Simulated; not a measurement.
**HgO: pressure series**

Start from HgO (space group P3_121, No. 152; a cell from a computed database, its experimental status unchecked; made of chains).

```xyz
6
Lattice="3.8105 0.0000 0.0000 -1.9053 3.3000 0.0000 0.0000 0.0000 9.0144" Properties=species:S:1:pos:R:3 pbc="T T T"
Hg     0.3951     0.6844     4.5072
Hg     3.0203     0.0000     7.5120
Hg    -1.5101     2.6156     1.5024
O      1.1158     1.9326     0.0000
O      1.5790     0.0000     3.0048
O     -0.7895     1.3674     6.0096
```

Cell and atoms are relaxed at each pressure.

All numbers come from PBE (PAW; 420 eV plane waves; spin-orbit coupling left out), earlier PAW set.

| pressure (GPa) | volume per atom (Å³/atom) |
|---|---|
| -1 | 21.160 |
| 0 | 18.892 |
| 0.3 | 18.551 |
| 0.7 | 18.161 |
| 1.5 | 17.549 |
| 5 | 16.025 |
| 7.5 | ? |
| 10 | 14.875 |

Problem. Fit the third-order Birch–Murnaghan form P(V) = (3B₀/2)[(V₀/V)^(7/3) − (V₀/V)^(5/3)]·[1 + (3/4)(B₀′ − 4)((V₀/V)^(2/3) − 1)] (squares taken in P) to the rows shown and predict the withheld row.

Solution. Least squares on the printed values gives V₀ = 18.851 Å³/atom, B₀ = 15.2 GPa, B₀′ = 9.6; this predicts 15.381 Å³/atom, and the run gives 15.371 Å³/atom, 0.010 lower.

Load acts through the strain it causes; cell and atoms are relaxed under it. Stability against distortions was not tested. Competing high-pressure phases were not computed. No dispersion term is included, though the crystal is made of layers, chains or molecules, so its spacings can come out too wide.
